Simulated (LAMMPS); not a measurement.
Simulation of Cu (fcc), 256 atoms, at 1630 K and 0 GPa, heated as the crystal.

All values are model results, not measurements: classical MD, pair style bop, file AlCu.bop.table; code LAMMPS.

| Property | Value |
|---|---|
| state found | liquid |
| density | 8.52 ± 0.04 g/cm³ |
| volume per atom | 12.38 ± 0.06 Å³/atom |
| enthalpy per atom | -2.92 ± 0.02 eV/atom |
| first peak of g(r) | 2.48 Å, height 2.6 |
| coordination number | 13.6 (counted to 3.46 Å) |
| most common Cu-Cu-Cu angle | at the 3° bin centred on 55.5°, after smoothing over three bins (mean of all 96°) |
| self-diffusion coefficient of Cu (not corrected for cell size) | (4.8 ± 0.4) × 10^-5 cm²/s |
| mean frequency of the vibrational (phonon) density of states | 4.5 THz |
| cost | very roughly 6 core-minutes |

Potential: file AlCu.bop.table of the LAMMPS distribution; its header cites Zhou, Ward, and Foster, Phys. Chem. Chem. Phys., under consideration.

Caution: enthalpy drifts during the constant-pressure average: a transition or slow ageing; fluctuation values are void. Caution: a run this short can hold a crystal over, or a liquid under, the potential's own melting point, which these runs don't give.

States go by the mean squared displacement: a species diffuses where it passes 1.5 Å², still rises and gives D over 1e-6 cm²/s; a crystal has left its structure where atoms lie 0.35 Å off their sites on average or a cubic box changes its shape by 3 %, or the axial ratios of another lie 8 % off the starting cell's, which the potential's own relaxation can also do.

Errors of D are the spread over four groups of atoms in one short run; a floor of about 5 %, a picked value, is safer.

Uncertainties are statistical and leave out the potential's own error.
